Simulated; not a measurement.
Adsorption energy and surface dipole of O2 on monolayer 1T SnS2, one in a 2x2 cell, started at the site 'hollow S-S-S over S at depth 3.0 Å', worked from the runs' numbers; total energies count from the potentials' own zero.

Host crystal: monolayer 1T SnS2, with a band gap (PBE, scalar-relativistic without spin-orbit coupling).

Method: PBE with D3(BJ) dispersion (plane waves to 420 eV, PAW).

Slab: 14 atoms; k 3x3x1, smearing 0.01 eV, dipole-corrected; 1 atoms held, the rest relaxed; no symmetry held; spin-polarised from one start with parallel moments (other orders not tried), ending with about 2.0 μB a cell; orders that need a larger cell were not tried, no spin-orbit, no U. At the end no host atom lies within bonding distance. In D3-corrected PBE it is, or lies within 0.03 eV of, the lowest of the starts that converged.

```tsv
quantity	value
slab with the adsorbate	-32450.656 eV
clean slab, same cell and mesh	-31320.622 eV
reference, O2(g)	-1129.944 eV
area of the cell	47.45 Å²
change of the step from the bottom to the top vacuum level	-0.018 eV
```

Question: What is the adsorption energy against this reference?

Answer: E(slab + adsorbate) − E(slab) − E(reference) = -0.09 eV, so in this state the adsorbate is more stable than in the reference, at a coverage of 2.11 a nm².
